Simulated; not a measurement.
```xyz
30
Lattice="6.6377 0.0000 0.0000 -3.3189 5.7484 0.0000 0.0000 0.0000 28.7500" Properties=species:S:1:pos:R:3 pbc="T T T"
B     -0.4855     5.1989     9.2586
B      0.9626     1.1211     9.5562
B      1.4262     3.5694     9.2586
B      5.1855     0.2730     9.5562
B      3.3189     1.9161     9.7449
B      3.8085     4.3543     9.5562
B     -0.9408     2.7286     9.2586
N      0.0000     3.8323     9.1817
N     -1.8954     5.4812     9.4932
N      1.8922     2.2302     9.4019
N      2.3757     4.6493     9.4932
N      3.7602     0.5236     9.4019
N      4.3042     2.9946     9.4019
N     -0.4803     1.3664     9.4932
Sc     1.8176     2.8729    11.6781
Sc    -0.0779     5.8861    11.6781
Sc    -1.7397     2.7379    11.6781
Sc    -3.3189     5.7484    11.7160
Sc     3.3189     1.9161    14.3075
Sc     1.6503     4.8125    14.2163
Sc     0.0237     1.9130    14.2163
Sc    -1.6740     4.7714    14.2163
Sc     1.6594     2.8742    16.7823
Sc     0.0000     5.7484    16.7823
Sc    -1.6594     2.8742    16.7823
Sc    -3.3189     5.7484    16.7360
Sc     3.3189     1.9161    19.2554
Sc     1.6594     4.7904    19.2329
Sc     0.0000     1.9161    19.2329
Sc    -1.6594     4.7904    19.2329
```

Computed with PBE+D3(BJ) (plane waves to 420 eV, PAW). Scalar-relativistic, without spin–orbit coupling. Its k-point mesh 6×6×1, Fermi–Dirac width 0.05 eV. A dipole correction is on.

Problem. Name the layers and their stacking, and give its binding and band alignment.

Solution. Sc-slab (2×2) on hBN (√7×√7), lattices twisted by 40.9° to each other, started at a shift of (2/3,1/3) (layers strained to one cell); the local minimum reached from a spacing of 2.1 Å, and another start can end elsewhere.
step of the vacuum level across the stack (top less bottom): +0.41 eV
in-plane strain of Sc-slab against the same thin slab relaxed alone: +2.5 %
interaction energy of the frozen layers: -92.5 meV/Å²
interaction energy without the D3 term at this geometry: -56.4 meV/Å²
work functions of the lower and upper faces: 3.05 and 3.46 eV
estimate of the barrier from a rigid shift of the sheet's edges: withheld, since binding this strong or this close can mix the sheet's bands with the metal's
work function of the Sc-slab alone, frozen as in the stack, at the face that meets hBN: 3.49 eV
electron barrier by the Schottky–Mott rule, from the layers frozen as in the stack: 1.70 eV
